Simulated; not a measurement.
Symmetric slabs, relaxed from ideal cuts in 1x1 cells, of group IV semiconductors: ionisation potential (eV) by functional, in the program (plane waves, PAW). All structures are PBE's; the other columns are single points with references at the same level. No spin-orbit coupling, Hubbard U or dispersion. No starting moments were set, so magnetic states of the dangling bonds were not sought. The star marks a less common polymorph of silicon carbide; phases without one are not all 0 K ground states (diamond is metastable to graphite). The rows are a random draw from the class, without slabs that broke up, higher cuts of a face and adsorbates that left their site.

```csv
system,PBE (eV),r2SCAN (eV)
"3C silicon carbide (110) (cut with C + Si on top), ideal cut with outer spacing 1.55 Å",6.04,6.26
"diamond (210), ideal cut with outer spacing 0.40 Å",6.28,6.43
"silicon (211), ideal cut with outer spacing 1.12 Å",4.84,5.02
"silicon (111), ideal cut with outer spacing 0.79 Å",4.84,5.04
"2H silicon carbide* (11-20) (cut with 2 C + 2 Si on top), ideal cut with outer spacing 1.55 Å",5.70,?
"diamond (100), ideal cut with outer spacing 0.89 Å",7.78,8.03
"diamond (311), ideal cut with outer spacing 0.81 Å",6.30,6.46
"4H silicon carbide (10-10) (cut with C + Si on top), ideal cut with outer spacing 0.89 Å",5.66,5.89
```

**Question.** Fit a straight line y = a·x + b by least squares to the 7 complete rows (x: PBE (eV); y: r2SCAN (eV)).

**Answer.** the means are x̄ = 5.9629 and ȳ = 6.1614; Σ(x − x̄)² = 6.1355 and Σ(x − x̄)(y − ȳ) = 6.2120, so a = 1.012 and b = ȳ − a·x̄ = 0.124. The largest residual is 0.053.

**Question.** What does the line predict for the withheld row, 2H silicon carbide* (11-20) (cut with 2 C + 2 Si on top), ideal cut with outer spacing 1.55 Å, and what did the calculation give?

**Answer.** the line gives 5.90; the calculation gave 5.91, a miss of 0.01, of the size of the fitted rows' scatter and rounding.

The program is a code for electronic structure.
